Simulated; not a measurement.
A computed series for hypothetical P4_2/nmc SnO2: response to strain

Take SnO₂ (space group P4_2/nmc, No. 137; a hypothetical phase, not in the database extracts checked) as the base.

```yaml
crystal:
  lattice:
    - [3.55777, 0.00000, 0.00000]
    - [0.00000, 3.55777, 0.00000]
    - [0.00000, 0.00000, 5.40266]
  atoms:
    - { symbol: Sn, position: [0.00000, 0.00000, 0.00000] }
    - { symbol: Sn, position: [0.50000, 0.50000, 0.50000] }
    - { symbol: O, position: [0.00000, 0.50000, 0.18202] }
    - { symbol: O, position: [0.00000, 0.50000, 0.68202] }
    - { symbol: O, position: [0.50000, 0.00000, 0.31798] }
    - { symbol: O, position: [0.50000, 0.00000, 0.81798] }
```

Cartesian axes are those of the cell as printed.

Strains are applied to the cell and any free atomic positions relax; under biaxial strain the out-of-plane vector relaxes too.

Levels (PAW): PBEsol (420 eV, without spin-orbit coupling); r2SCAN (500 eV, scalar-relativistic without spin-orbit coupling); HSE06 (420 eV, without spin-orbit coupling).

Band gaps by level, all at the geometries relaxed with PBEsol:

| case | PBEsol | r2SCAN | HSE06 |
|---|---|---|---|
| base | 0.93 eV | 1.57 eV | 2.47 eV |
| biaxial strain +3.14 %, plane normal [001], relaxed out of plane | 0.55 eV | 1.09 eV | 1.93 eV |
| biaxial strain +3.20 %, plane normal [001], relaxed out of plane | 0.53 eV | 1.07 eV | 1.91 eV |
| strain tensor (xx, yy, zz, yz, xz, xy) = (−2.38, +1.04, −0.69, −1.17, −0.39, −0.15) % | 1.03 eV | 1.72 eV | 2.63 eV |

Single points use the geometry relaxed with PBEsol. The hybrid gap comes from the SCF mesh plus the semilocal run's edge points and a few special points and is an upper bound. Stability against distortions was not tested. No dispersion term is included in the PBEsol runs.
